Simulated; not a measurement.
A structure of (Si,Ge) alloy cell GeSi (diamond start) off equilibrium:

```xyz
64
Lattice="11.2284 0.0007 0.0002 0.0007 11.2288 -0.0002 0.0002 -0.0002 11.2283" Properties=species:S:1:pos:R:3 pbc="T T T"
Ge     5.6162     0.0211    -0.0532
Ge     8.4470     2.7726    -0.0167
Ge     8.4138    -0.0249     2.7653
Si    -0.0371     0.0525     0.0232
Si     2.7845     2.8257    -0.0270
Ge     5.5961     5.6241     0.0423
Ge     8.4227     8.4267     0.0053
Ge     2.8158     0.0515     2.8008
Ge     5.5771     2.7981     2.7691
Si     8.4292     5.6914     2.8036
Si     5.6346     0.0456     5.6239
Ge     8.4008     2.8019     5.6619
Si     8.4054     0.0049     8.4079
Si     0.0417     5.6087    -0.0312
Ge     2.8025     8.3740     0.0037
Si     0.0331     2.7931     2.7306
Ge     2.8238     5.6293     2.7596
Si     5.6392     8.3669     2.8413
Ge    -0.0059    -0.0143     5.6820
Ge     2.8386     2.7999     5.6420
Ge     5.5589     5.6016     5.6270
Si     8.4523     8.4484     5.6024
Ge     2.8217     0.0529     8.4352
Si     5.5772     2.7712     8.4040
Ge     8.4680     5.6240     8.4368
Ge    -0.0215     8.3971     2.7702
Ge    -0.0453     5.6302     5.6009
Si     2.8675     8.3777     5.5843
Ge     0.0092     2.8087     8.4788
Si     2.8367     5.5527     8.4648
Ge     5.6167     8.4281     8.4730
Ge    -0.0515     8.4231     8.4146
Si     7.0085     1.3980     1.3734
Ge     9.8445     4.2467     1.4103
Ge     9.8556     1.4286     4.1929
Si     1.3910     1.4461     1.3330
Si     4.1585     4.1734     1.3535
Si     7.0191     7.0346     1.4534
Si     9.8529     9.8484     1.3530
Si     4.2538     1.3934     4.2504
Ge     7.0301     4.2380     4.1794
Si     9.7677     7.0541     4.2043
Si     6.9716     1.3679     7.0703
Si     9.8518     4.1837     7.0488
Si     9.8242     1.3330     9.7930
Si     1.3626     6.9702     1.3638
Ge     4.2584     9.8013     1.4315
Ge     1.3908     4.1878     4.1829
Si     4.2160     7.0313     4.1798
Ge     6.9930     9.8117     4.2402
Si     1.3942     1.4394     7.0477
Si     4.2051     4.1817     7.0908
Ge     7.0389     7.0467     6.9903
Si     9.7429     9.8284     7.0319
Si     4.2024     1.4894     9.8361
Ge     6.9871     4.1800     9.8044
Si     9.8679     6.9925     9.8845
Ge     1.4224     9.8028     4.2223
Ge     1.4512     7.0004     7.0364
Ge     4.2229     9.8425     6.9811
Si     1.4338     4.2316     9.8481
Si     4.1872     6.9550     9.8159
Si     7.0745     9.8579     9.8067
Ge     1.3697     9.8584     9.8532
```

The numbers are results of PBE (plane waves to 420 eV, PAW), not measurements. Scalar-relativistic, without spin–orbit coupling. Its k-point mesh 2×2×2 shifted by 0.5, 0.5, 0.5, Fermi–Dirac width 0.01 eV.

Q: What forces act on the atoms (eV/Å, in the order given), and what is the pressure?

A: 
| atom | Fx | Fy | Fz |
|---|---|---|---|
| Ge1 | 0.208 | 0.099 | 0.070 |
| Ge2 | -0.158 | -0.178 | -0.003 |
| Ge3 | 0.022 | 0.179 | -0.080 |
| Si4 | 0.169 | -0.224 | -0.177 |
| Si5 | 0.018 | 0.001 | 0.033 |
| Ge6 | 0.001 | -0.097 | -0.061 |
| Ge7 | 0.110 | -0.021 | 0.009 |
| Ge8 | -0.054 | 0.083 | 0.020 |
| Ge9 | 0.134 | -0.131 | -0.052 |
| Si10 | -0.039 | -0.219 | 0.056 |
| Si11 | -0.059 | -0.193 | -0.006 |
| Ge12 | 0.082 | -0.001 | 0.141 |
| Si13 | -0.017 | -0.115 | 0.024 |
| Si14 | -0.081 | -0.008 | 0.116 |
| Ge15 | -0.091 | -0.059 | -0.024 |
| Si16 | -0.029 | 0.072 | 0.331 |
| Ge17 | -0.130 | -0.055 | 0.023 |
| Si18 | -0.088 | 0.184 | 0.001 |
| Ge19 | 0.023 | 0.093 | 0.020 |
| Ge20 | -0.136 | -0.105 | 0.055 |
| Ge21 | -0.020 | 0.059 | -0.011 |
| Si22 | -0.161 | -0.035 | 0.060 |
| Ge23 | -0.176 | 0.137 | -0.028 |
| Si24 | 0.133 | 0.132 | 0.135 |
| Ge25 | 0.076 | -0.116 | -0.046 |
| Ge26 | -0.028 | 0.024 | -0.069 |
| Ge27 | -0.075 | -0.197 | 0.034 |
| Si28 | -0.191 | 0.173 | 0.008 |
| Ge29 | 0.050 | -0.010 | -0.201 |
| Si30 | -0.076 | 0.137 | -0.135 |
| Ge31 | 0.043 | -0.008 | -0.034 |
| Ge32 | -0.027 | 0.059 | 0.170 |
| Si33 | 0.048 | -0.024 | 0.112 |
| Ge34 | 0.069 | 0.092 | -0.066 |
| Ge35 | -0.027 | -0.147 | -0.146 |
| Si36 | 0.056 | -0.119 | 0.165 |
| Si37 | 0.106 | 0.126 | 0.206 |
| Si38 | -0.001 | -0.024 | -0.123 |
| Si39 | -0.085 | -0.003 | 0.250 |
| Si40 | -0.099 | 0.130 | -0.127 |
| Ge41 | -0.060 | 0.047 | -0.039 |
| Si42 | 0.155 | 0.017 | 0.026 |
| Si43 | 0.143 | 0.193 | -0.193 |
| Si44 | -0.202 | 0.235 | -0.049 |
| Si45 | -0.054 | 0.238 | 0.228 |
| Si46 | 0.181 | 0.155 | 0.093 |
| Ge47 | -0.040 | -0.145 | -0.083 |
| Ge48 | 0.043 | 0.035 | -0.121 |
| Si49 | -0.018 | -0.128 | 0.102 |
| Ge50 | 0.112 | 0.019 | -0.044 |
| Si51 | 0.141 | -0.209 | -0.034 |
| Si52 | 0.028 | 0.092 | -0.228 |
| Ge53 | 0.090 | -0.001 | 0.087 |
| Si54 | 0.208 | -0.013 | -0.112 |
| Si55 | -0.067 | -0.322 | -0.110 |
| Ge56 | 0.069 | 0.054 | -0.077 |
| Si57 | -0.158 | 0.007 | -0.252 |
| Ge58 | 0.056 | -0.143 | 0.127 |
| Ge59 | 0.151 | -0.007 | -0.129 |
| Ge60 | 0.000 | -0.058 | 0.012 |
| Si61 | -0.095 | -0.053 | 0.020 |
| Si62 | 0.103 | 0.306 | 0.080 |
| Si63 | -0.309 | -0.092 | -0.006 |
| Ge64 | 0.021 | 0.083 | 0.050 |

Pressure: -0.48 GPa.
